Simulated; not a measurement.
Start from RbBr in the rock salt structure (space group Fm-3m, No. 225; a = 7.0177 Å). Axes: x, y, z lie along the cube axes.

Computed with PBE/PAW, no SOC.

One thing is altered: uniaxial strain ε_zz = −2.50 %, all other strain components held at zero; the atoms relax in the strained cell.

### Question
Predict the stress tensor and what it implies for the stiffness.

### Answer
Stress of the strained cell less that of the base (GPa, compression positive):
```
   0.11    0.00    0.00
   0.00    0.11    0.00
   0.00    0.00    0.81
```

Then −Δσ_ii/ε with ε = -0.0250 gives secant stiffness values (nonlinear terms included at this strain): C33 ≈ 33 GPa.

Stability against distortions was not tested.
